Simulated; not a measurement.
Troubleshooting the program: a failed run on TlCl (Pm-3m, 2 atoms in the cell). The aim is a self-consistent single point with DFT, PBE, plane waves, PAW files.

Cell that was meant: a = 3.8029 Å, b = 3.8029 Å, c = 3.8029 Å, α = 90.00°, β = 90.00°, γ = 90.00°.

Part of the input:

Input:
```yaml
  pseudopotentials: { paw: { folder: ./paw }, kind: paw }
scf:
  occupations: { method: fixed }
  max_iter: 3
output:
  forces: true
  eigenvalues: true
```

Output, abridged:

```
SCF iter   1: F=—  HF=-12528.343980 eV  |F-HF|=—  |Δ(HF+E_count)|=         —  Δρ=4.12e-2  dr2=1.68e0  ethr=3.10e-3  ⟨swp⟩=7.6  Hψ=1739  notcnv=0
all-band conjugate gradients solve this SCF's bands
preconditioner: auto → none
SCF iter   2: F=—  HF=-12527.826928 eV  |F-HF|=—  |Δ(HF+E_count)|=   5.17e-1  Δρ=1.59e-2  dr2=2.27e-1  ethr=3.10e-3  ⟨swp⟩=7.7  Hψ=1301  notcnv=0
SCF iter   3: F=—  HF=-12527.756261 eV  |F-HF|=—  |Δ(HF+E_count)|=   7.07e-2  Δρ=4.45e-3  dr2=7.88e-3  ethr=1.13e-3  ⟨swp⟩=6.3  Hψ=1092  notcnv=0
Error: did not converge after 3 iterations: dr2 = 7.88e-3 (threshold 1.00e-7), under the density mixer `msr1`, which `scf.mixing.algorithm: auto` chose by the deck's other keys (type `scf.mixing.algorithm: msr1` to keep it); at k-index 2, counted from 0 in this SCF's own list of k-points, the highest band that the last eigensolve's fill by count filled, 5.291837 eV, and the lowest that it left empty, 8.196319 eV, lay 2.904e0 eV apart, the closest at any k-point: where those lie closer than the levels still move from one iteration to the next, and no symmetry of the run holds them equal, such a fill need not settle, and opposed starting moments at zero total moment, or else a [...]
```

Find the mistake and give the fix.

The fault is an iteration limit that is too low. The loop is cut before its threshold is met, so whatever is printed at the end is not self-consistent. To fix it, raise the limit, or leave it to the default. The run ended unconverged after 3 iterations.

The sound input it was made from differs as follows (other fixes are possible):
```diff
-  max_iter: 3
```

With that input, the run converged in 7 iterations: free energy E − TS (on the zero of these files) -12527.7578 eV; top of the valence band (on the code's own zero) 5.33 eV; gap on the k-point mesh 2.76 eV; pressure 2.03 GPa (DFT, PBE, plane waves, PAW files).

On the sound input: the starting cell comes from a database of computed structures (which also holds hypothetical and non-ambient phases and stackings), without a prior relaxation at this level. Its lattice was rescaled by a random factor within 2.5 % of one. Spin-orbit coupling is off. The program's pressure includes its estimate of the finite-basis (Pulay) stress. The shifted 5×5×5 mesh holds neither Γ nor X, so a gap read on it misses any band edge there. The highest filled level on the mesh lies close to X, so the true gap at this level is probably smaller.
